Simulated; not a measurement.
**Converging the k-point mesh: PtAl2 (I4mm, 3 atoms in the cell)**

```xyz
3
Lattice="0.0000 2.9639 2.9639 2.9639 0.0000 2.9639 2.9639 2.9639 0.0000" Properties=species:S:1:pos:R:3 pbc="T T T"
Al     1.4819     1.4819     1.4819
Al     4.4458     4.4458     4.4458
Pt     0.0000     0.0000     0.0500
```

Method: PBE (plane waves, PAW).

Base settings: basis.ecutwfc = 420 eV; kpoints.mp_grid.grid = 10 10 10; hamiltonian.xc = pbe; hamiltonian.pseudopotentials = {kind: paw} (the program's default PAW files); scf.occupations.method = gaussian; scf.occupations.width = 0.1 eV.

The second cell is the first with its lattice scaled by 0.98.

Only quantities that move along the ladder and can be compared are tabulated.

The count of work is k-points × plane waves × bands × iterations; it is no time. Core times come from one kind of shared machine, to one figure; runs under 30 s give none.

The starting cell has typed, rounded lattice constants, without a prior relaxation at this level. Its lattice was rescaled by up to half a per cent. One atom was moved a little off its site on purpose. Spin polarisation is off. The program's pressure includes its estimate of the finite-basis (Pulay) stress.

Steps (kpoints.mp_grid.grid): 2 2 2; 3 3 3; 4 4 4; 5 5 5; 6 6 6; 7 7 7; 8 8 8; 9 9 9; 10 10 10; 11 11 11; 12 12 12; 14 14 14; 15 15 15; 17 17 17; 19 19 19; 21 21 21; 23 23 23; 26 26 26; 28 28 28; 31 31 31.

Problem. What is the coarsest kpoints.mp_grid.grid that holds the forces within 0.02 eV/Å of the last step, with all finer ones?

Solution. 6 6 6, at 0.014 of the last step's count of work; the step before is off by 0.022 eV/Å.

Problem. What is the coarsest kpoints.mp_grid.grid that holds the free energy within 2 meV/atom of the last step, with all finer ones?

Solution. 10 10 10, at 0.047 of the last step's count of work; the step before is off by 2.6 meV/atom.

Problem. What is the coarsest kpoints.mp_grid.grid that holds the energy of the compressed cell less the first within 1 meV/atom of the last step, with all finer ones?

Solution. 6 6 6, at 0.014 of the last step's count of work; the step before is off by 1.2 meV/atom.

```csv
kpoints.mp_grid.grid,free energy less the last step's (meV/atom),energy of the compressed cell less the first (meV/atom),pressure (GPa),largest difference of a force vector from the last step's (eV/Å),count of work / last,core time / last (rough)
2 2 2,-6.31,9.45,-2.82,0.101,0.0018,–
3 3 3,-30.67,33.78,0.84,0.005,0.0028,–
4 4 4,7.60,39.66,1.76,0.003,0.0060,–
5 5 5,21.86,38.00,1.63,0.022,0.0083,–
6 6 6,-4.11,36.51,1.29,0.003,0.014,–
7 7 7,3.00,37.13,1.40,0.000,0.018,–
8 8 8,4.93,36.92,1.37,0.003,0.027,–
9 9 9,-2.64,36.46,1.28,0.005,0.034,–
10 10 10,-1.84,36.91,1.36,0.002,0.047,–
11 11 11,1.16,37.08,1.39,0.001,0.058,–
12 12 12,0.52,36.89,1.36,0.002,0.075,–
14 14 14,0.31,36.73,1.34,0.001,0.11,–
15 15 15,0.44,36.90,1.36,0.000,0.13,–
17 17 17,-0.31,36.80,1.34,0.000,0.19,–
19 19 19,0.20,36.87,1.36,0.000,0.25,0.4
21 21 21,-0.05,36.82,1.35,0.001,0.33,–
23 23 23,-0.06,36.85,1.35,0.000,0.43,0.7
26 26 26,0.07,36.85,1.35,0.000,0.61,0.9
28 28 28,0.01,36.81,1.35,0.000,0.75,1.0
31 31 31,0.00,36.83,1.35,0.000,1.0,1
```

The energy difference between the two cells stays within 1 meV/atom of the last step's from 6 6 6 on, the total only from 12 12 12 on: much of the error is common to both cells and cancels.

Keys are those of the program.
